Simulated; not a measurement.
zinc blende ZnS, (110) cell, strained to Si -1.0% (held in plane at the lattice of Si strained by -1 %): strain -0.49 and -0.57 % in plane, +0.37 % along the normal after relaxing.

```yaml
crystal:
  lattice:
    - [3.83035, 0.00000, 0.00000]
    - [0.00000, 5.41268, 0.00000]
    - [0.00000, 0.00000, 3.86354]
  atoms:
    - { symbol: Zn, position: [0.00000, 0.99928, 0.00000] }
    - { symbol: S, position: [0.50000, 0.25072, 0.00000] }
    - { symbol: Zn, position: [0.50000, 0.49928, 0.50000] }
    - { symbol: S, position: [0.00000, 0.75072, 0.50000] }
```

Methods: PBE (plane waves to 420 eV, PAW); r2SCAN (plane waves to 500 eV, PAW); PBE with spin-orbit coupling (plane waves to 420 eV, PAW); HSE06 (plane waves to 420 eV, PAW); HSE06 with spin-orbit coupling (plane waves to 420 eV, PAW). Geometries and values that name no level are of the first. Values not marked SOC have no spin–orbit coupling; PBE gaps are too small against experiment. Its k-point mesh 8×6×8, Fermi–Dirac width 0.01 eV. HSE06 ran on meshes of its own (5×4×5, 5×3×4); its edges and gaps are taken over the mesh and over extra points off it, mostly where PBE has its edges.

All levels ran on one geometry.

```tsv
level	mesh	gap (eV)	valence edge over the mean potential (eV)	conduction edge (eV)
PBE	8×6×8	2.03	2.27	4.30
r2SCAN	8×6×8	2.58	2.00	4.57
HSE06	5×4×5	…	…	…
PBE+SOC	8×6×8	2.01	2.29	4.30
HSE06+SOC	5×3×4	…	…	…
```

Q: What belongs in the gaps?

A: 
- HSE06, gap (eV): 3.24
- HSE06, valence edge over the mean potential (eV): 1.54
- HSE06, conduction edge (eV): 4.78
- HSE06+SOC, gap (eV): 3.22
- HSE06+SOC, valence edge over the mean potential (eV): 1.57
- HSE06+SOC, conduction edge (eV): 4.79
